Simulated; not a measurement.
Start of a relaxation of (Si,Sn) alloy cell Sn5Si3 (diamond start), prepared with a machine-learned potential:

```yaml
crystal:
  lattice:
    - [-0.17054, 5.33996, 5.82722]
    - [5.65668, 0.00000, 5.65668]
    - [6.78917, 6.33253, -1.13250]
  atoms:
    - { symbol: Sn, position: [0.00604, 0.00202, 0.88758] }
    - { symbol: Sn, position: [0.00624, 0.03455, 0.42466] }
    - { symbol: Sn, position: [0.00604, 0.60437, 0.88758] }
    - { symbol: Si, position: [0.03251, 0.47082, 0.52584] }
    - { symbol: Si, position: [0.51485, 0.97368, 0.03779] }
    - { symbol: Si, position: [0.50694, 0.99424, 0.52331] }
    - { symbol: Sn, position: [0.44169, 0.54149, 0.97533] }
    - { symbol: Si, position: [0.50694, 0.47550, 0.52331] }
    - { symbol: Sn, position: [0.13067, 0.15366, 0.06201] }
    - { symbol: Si, position: [0.15858, 0.11592, 0.58191] }
    - { symbol: Sn, position: [0.05105, 0.61708, 0.21478] }
    - { symbol: Si, position: [0.15858, 0.64358, 0.58191] }
    - { symbol: Sn, position: [0.61458, 0.09290, 0.20783] }
    - { symbol: Sn, position: [0.59765, 0.09514, 0.71207] }
    - { symbol: Sn, position: [0.61458, 0.58468, 0.20783] }
    - { symbol: Sn, position: [0.65304, 0.60036, 0.64625] }
```

Computed with PBE (plane waves to 420 eV, PAW). Scalar-relativistic, without spin–orbit coupling. Its k-point mesh 4×4×4, Fermi–Dirac width 0.01 eV.

Held fixed: nothing of the cell; free forces relaxed under 0.03 eV/Å.

**Question.** What does it relax into, and how much energy is released?

**Answer.** The energy falls by 2.854 eV, and the end has space group Cm, which the start had and the run cannot lower.

```yaml
crystal:
  lattice:
    - [-0.00183, 6.18180, 6.20587]
    - [6.20404, 0.00000, 6.20404]
    - [6.22027, 6.22877, -0.01623]
  atoms:
    - { symbol: Sn, position: [0.00732, 0.00729, 0.97968] }
    - { symbol: Sn, position: [0.01140, 0.98847, 0.51166] }
    - { symbol: Sn, position: [0.00732, 0.50571, 0.97968] }
    - { symbol: Si, position: [0.01397, 0.48629, 0.51346] }
    - { symbol: Si, position: [0.50261, 0.99936, 0.99867] }
    - { symbol: Si, position: [0.47973, 0.00758, 0.50667] }
    - { symbol: Sn, position: [0.50001, 0.50169, 0.99660] }
    - { symbol: Si, position: [0.47973, 0.50601, 0.50667] }
    - { symbol: Sn, position: [0.14252, 0.11778, 0.12191] }
    - { symbol: Si, position: [0.13857, 0.13636, 0.61198] }
    - { symbol: Sn, position: [0.11594, 0.61847, 0.14712] }
    - { symbol: Si, position: [0.13857, 0.61310, 0.61198] }
    - { symbol: Sn, position: [0.61296, 0.11444, 0.13820] }
    - { symbol: Sn, position: [0.60824, 0.13110, 0.62955] }
    - { symbol: Sn, position: [0.61296, 0.63440, 0.13820] }
    - { symbol: Sn, position: [0.62816, 0.63195, 0.60794] }
```
